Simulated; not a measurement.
**P, response to strain and stress**

The reference is P in the black-P type structure (space group Cmce, No. 64; a = 3.302 Å, b = 10.691 Å, c = 4.467 Å). Axes: x, y, z lie along a, b, c of the conventional cell.

Atoms relax in every strained cell; under biaxial strain the out-of-plane vector relaxes, under stress the whole cell.

The values are results of r2SCAN+rVV10 (PAW; 500 eV plane waves; spin-orbit coupling left out), not measurements.

Candidates:
(a) biaxial strain +0.48 %, plane normal [001]
(b) biaxial strain −0.56 %, plane normal [001]
(c) biaxial strain −3.48 %, plane normal [001]

Base values:

- Shortest interatomic distance: 2.213 Å

Order them by shortest interatomic distance, lowest first.

(c) biaxial strain −3.48 %, plane normal [001] (2.184 Å), (b) biaxial strain −0.56 %, plane normal [001] (2.208 Å), (a) biaxial strain +0.48 %, plane normal [001] (2.217 Å)

Relaxations can't break the symmetry they start with, and stability was not tested.
